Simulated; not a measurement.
Quick settings and what they miss: a (110) slab of Pb (cut from a parent of space group no. 225; 12 atoms in the cell)

Self-consistent single point.

```
Pb
1.0
    4.97354     0.00000     0.00000
    0.00000     7.03365     0.00000
    0.00000     0.00000    20.82030
Pb
12
Direct
  0.00000   0.62500   0.37291
  0.50000   0.37500   0.28818
  0.50000   0.87500   0.28818
  0.00000   0.12500   0.37291
  0.00000   0.12500   0.54236
  0.50000   0.87500   0.45764
  0.50000   0.37500   0.45764
  0.00000   0.62500   0.54236
  0.00000   0.62500   0.71182
  0.50000   0.37500   0.62709
  0.50000   0.87500   0.62709
  0.00000   0.12500   0.71182
```

Level of theory: PBE, PAW files (plane waves).

Base settings: basis.ecutwfc = 420 eV; kpoints.mp_grid.grid = 3 3 1; hamiltonian.xc = pbe; hamiltonian.pseudopotentials = {kind: paw} (the program's default PAW files); scf.occupations.method = gaussian; scf.occupations.width = 0.1 eV.

Tight run (finer mesh or higher cutoff; not a proven limit): basis.ecutwfc: 420 eV → 590 eV; kpoints.mp_grid.grid: 3 3 1 → 5 5 1; scf.convergence.dr2_threshold: default (1e-07 eV) → 1e-09 eV. It gave Fermi level (on the code's own zero) 3.67 eV; pressure averaged over the cell with its vacuum -0.45 GPa; largest force (vector length) 0.313 eV/Å.

Quick runs, as changes from the base:
- A: the base itself
- B: basis.ecutwfc: 420 eV → 210 eV; kpoints.mp_grid.grid: 3 3 1 → 2 2 1; scf.convergence.dr2_threshold: default (1e-07 eV) → 0.0001 eV
- C: basis.ecutwfc: 420 eV → 250 eV; scf.occupations.method: gaussian → methfessel_paxton; scf.occupations.width: 0.1 eV → 0.272 eV; scf.convergence.dr2_threshold: default (1e-07 eV) → 0.0001 eV
- D: basis.ecutwfc: 420 eV → 295 eV; kpoints.mp_grid.grid: 3 3 1 → 4 4 1; hamiltonian.xc: pbe → lda; scf.occupations.width: 0.1 eV → 0.272 eV [LDA (PW92)]
- E: kpoints.mp_grid.grid: 3 3 1 → 4 4 1; scf.occupations.method: gaussian → methfessel_paxton; scf.occupations.width: 0.1 eV → 0.5 eV
- F: basis.ecutwfc: 420 eV → 335 eV; kpoints.mp_grid.grid: 3 3 1 → 2 2 1; scf.occupations.method: gaussian → methfessel_paxton; scf.occupations.width: 0.1 eV → 0.272 eV

Energies are extrapolated to zero smearing width, which holds to low order in the width alone.

Dashes: energy of D, another energy zero.

† marks runs with another functional, U, potentials or spin treatment: their distance from the tight run is not a convergence error alone.

The count of work is k-points × plane waves × bands × iterations; it is no time. 

The starting cell comes from a database of computed structures (which also holds hypothetical and non-ambient phases and stackings), without a prior relaxation at this level. The slab is cut from that crystal, and its faces are unrelaxed. Its lattice was rescaled in the plane by a random factor within 2.5 % of one. Without a gap this mesh is coarse (it stands for a supercell whose shortest in-plane vector is 15 Å).

| run | energy less tight (meV/atom) | largest miss in a force vector (eV/Å) | count of work / tight |
|---|---|---|---|
| A | -11.6 | 0.123 | 0.21 |
| B | 3509.1 | 0.287 | 0.067 |
| C | 624.1 | 0.148 | 0.086 |
| D† | – | 0.395 | 0.32 |
| E | -12.7 | 0.064 | 0.58 |
| F | 45.2 | 0.276 | 0.17 |

Among the runs at the tight run's level, the energy misses run from 11.6 to 3509.1 meV/atom.

Keys are those of the program.
